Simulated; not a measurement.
W: stress against strain

W (bcc, Im-3m, 16.136 Å³/atom at rest, cube axes along x, y and z) under a strain ε along a cube axis (axis z), the other axes held. PBE in a plane-wave DFT program (PAW, default set), 420 eV, 29×29×29 Γ-centred mesh, Fermi-Dirac smearing 0.10 eV; ions are relaxed within the symmetry of each cell. Stress is positive for a compressed cell.

Here s stands for strain and y for stress zz.

| strain (%) | stress zz (GPa) |
|---|---|
| -3.00 | ? |
| -1.50 | 8.04 |
| -1.00 | 5.27 |
| -0.50 | 2.59 |
| 0.00 | 0.00 |
| 0.50 | -2.50 |
| 1.00 | -4.92 |
| 1.50 | -7.26 |

Taking a straight line for y over the 7 complete rows: Means: s 0, y 0.174. About the means, the sum of products is -35.685 and the sum of squares of s is 7.0000; the slope is their ratio. Least squares gives y = 0.174 - 5.0979·s. Residuals (row less fit): 0.219, -0.002, -0.133, -0.174, -0.125, 0.004, 0.213; standard error 0.177 (degrees of freedom: 5). The slope gives the elastic constant C11 = 510 ± 7 GPa.

Q: What does the fit predict for y at s = -3.00, and how far is the calculated value from it?

A: y = 0.174 - 5.0979 × (-3.0) = 15.468 GPa. The calculation gives 16.94 GPa, 1.472 GPa above the prediction (6.1 % of the range of y in the table). The row lies outside the fitted rows, so this is an extrapolation. From the scatter of the fitted rows alone, a prediction at this place has a standard error of 0.276 GPa, so the miss is 5.3 times that.

One order more, fitted to all 13 runs of the series, follows each within 0.02, so the miss is the next term of a smooth law. In a metal these values are sensitive to mesh and smearing; energies are taken to zero smearing, stresses follow the free energy. Rows are the converged runs of the series near zero and its far end; series whose fitted rows scatter by over a few per cent of the range, as at a crossing or softening among them, aren't shown in this form. Most that stay on the fit to the last digits aren't either.
